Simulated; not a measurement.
Starting structure for H on the 1x1 (100) surface of rock-salt NbC (cut with top plane C + Nb), one in a 2x2 cell, started at the site 'top C'.

```
CELL_PARAMETERS angstrom
      6.34306     0.00000     0.00000
      0.00000     6.34306     0.00000
      0.00000     0.00000    26.00000
ATOMIC_POSITIONS crystal
  C  0.00000 0.00000 0.36941
  C  0.00000 0.50000 0.36941
  C  0.50000 0.00000 0.36941
  C  0.50000 0.50000 0.36941
  Nb 0.25000 0.25000 0.37601
  Nb 0.25000 0.75000 0.37601
  Nb 0.75000 0.25000 0.37601
  Nb 0.75000 0.75000 0.37601
  C  0.25000 0.25000 0.45496
  C  0.25000 0.75000 0.45496
  C  0.75000 0.25000 0.45496
  C  0.75000 0.75000 0.45496
  Nb 0.00000 0.00000 0.45924
  Nb 0.00000 0.50000 0.45924
  Nb 0.50000 0.00000 0.45924
  Nb 0.50000 0.50000 0.45924
  C  0.00000 0.00000 0.54504
  C  0.00000 0.50000 0.54504
  C  0.50000 0.00000 0.54504
  C  0.50000 0.50000 0.54504
  Nb 0.25000 0.25000 0.54076
  Nb 0.25000 0.75000 0.54076
  Nb 0.75000 0.25000 0.54076
  Nb 0.75000 0.75000 0.54076
  C  0.25000 0.25000 0.63059
  C  0.25000 0.75000 0.63059
  C  0.75000 0.25000 0.63059
  C  0.75000 0.75000 0.63059
  Nb 0.00000 0.00000 0.62399
  Nb 0.00000 0.50000 0.62399
  Nb 0.50000 0.00000 0.62399
  Nb 0.50000 0.50000 0.62399
  H  0.25000 0.25000 0.67290
```

All values below come from PBE (plane waves to 420 eV, PAW).

Model: 33-atom slab, 6.8 Å thick at the start under the adsorbate (thin: gaps and levels are the slab's own), 5x5x1 mesh, Fermi-Dirac 0.1 eV, dipole correction, 16 atoms held, the rest relaxed; held to the start's symmetry, so lower structures may exist; no spin, no spin-orbit, no U, no dispersion correction. Held atoms (counted from 1): 1, 2, 3, 4, 5, 6, 7, 8, 9, 10, 11, 12, 13, 14, 15, 16.

Problem. Which atoms move most when this structure relaxes, how far, and what energy is gained?

Solution. the energy falls by 0.29 eV. At the end it is bonded to C. In PBE it is, or lies within 0.03 eV of, the lowest of the starts that converged. Moves over a fifth of the largest (Å, atoms counted from 1):

```json
[
 {"atom": "H33", "Δx": "0.00", "Δy": "0.00", "Δz": "0.44"},
 {"atom": "C25", "Δx": "0.00", "Δy": "0.00", "Δz": "0.41"}
]
```

Path of the relaxation:

```json
[
 {"step": "1", "E − E_final (eV)": "0.291", "largest force component (eV/Å)": "0.989"},
 {"step": "2", "E − E_final (eV)": "0.092", "largest force component (eV/Å)": "0.503"},
 {"step": "3", "E − E_final (eV)": "0.060", "largest force component (eV/Å)": "0.372"},
 {"step": "4", "E − E_final (eV)": "0.037", "largest force component (eV/Å)": "0.340"},
 {"step": "5", "E − E_final (eV)": "0.010", "largest force component (eV/Å)": "0.099"},
 {"step": "7", "E − E_final (eV)": "0.001", "largest force component (eV/Å)": "0.096"},
 {"step": "8", "E − E_final (eV)": "0.000", "largest force component (eV/Å)": "0.045"},
 {"step": "9", "E − E_final (eV)": "0.000", "largest force component (eV/Å)": "0.010"}
]
```
